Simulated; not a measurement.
A structure of (Cd,Mg)Se alloy cell CdMgSe2 (wurtzite start) off equilibrium:

```xyz
16
Lattice="8.6675 0.0000 0.0000 0.0000 7.5043 0.0000 0.0000 0.0000 7.0841" Properties=species:S:1:pos:R:3 pbc="T T T"
Cd    -0.0024     2.5036     0.0061
Mg     4.3344     2.4940     0.0102
Cd     2.1693     6.2558     0.0061
Mg     6.5000     6.2462     0.0102
Mg     2.1662     1.2582     3.5523
Cd     6.5031     1.2485     3.5482
Cd     4.3313     5.0007     3.5482
Mg     0.0006     5.0104     3.5523
Se     0.0417     2.5346     2.6949
Se     4.2929     2.4710     2.6161
Se     2.1252     6.2868     2.6949
Se     6.5414     6.2232     2.6161
Se     2.2077     1.2811     6.1582
Se     6.4589     1.2176     6.2369
Se     4.3755     4.9697     6.2369
Se    -0.0408     5.0333     6.1582
```

Level of theory: PBE (plane waves to 420 eV, PAW). Spin–orbit coupling is left out. Its k-point mesh 3×4×4, Fermi–Dirac width 0.01 eV.

Q: What forces act on the atoms (eV/Å, in the order given), and what is the pressure?

A: 
| atom | Fx | Fy | Fz |
|---|---|---|---|
| Cd1 | -0.001 | 0.008 | -0.033 |
| Mg2 | 0.001 | 0.001 | -0.079 |
| Cd3 | 0.001 | 0.008 | -0.033 |
| Mg4 | -0.001 | 0.001 | -0.079 |
| Mg5 | -0.001 | -0.001 | -0.079 |
| Cd6 | 0.001 | -0.008 | -0.033 |
| Cd7 | -0.001 | -0.008 | -0.033 |
| Mg8 | 0.001 | -0.001 | -0.079 |
| Se9 | 0.048 | 0.022 | 0.075 |
| Se10 | -0.048 | -0.024 | 0.037 |
| Se11 | -0.048 | 0.022 | 0.075 |
| Se12 | 0.048 | -0.024 | 0.037 |
| Se13 | 0.048 | 0.024 | 0.037 |
| Se14 | -0.048 | -0.022 | 0.075 |
| Se15 | 0.048 | -0.022 | 0.075 |
| Se16 | -0.048 | 0.024 | 0.037 |

Pressure: -0.75 GPa.
